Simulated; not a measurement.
The parent structure is CdTe in the zinc blende structure (space group F-43m, No. 216; a = 6.4892 Å).

Level of theory: PBEsol/PAW, scalar-relativistic without spin-orbit coupling.

For the base:

The gap character is direct at Γ and the lattice parameter a is 6.489 Å.

It is then changed as follows: full substitution Cd → Zn; the structure is relaxed again.

### Question
Estimate the effect on the gap character and lattice parameter a.

### Answer
The gap character remains direct at Γ; the lattice parameter a decreases by 0.423 Å (6.489 Å → 6.066 Å).

With Te present, leaving out spin-orbit coupling can change the band edges. No phonon test of stability was made.
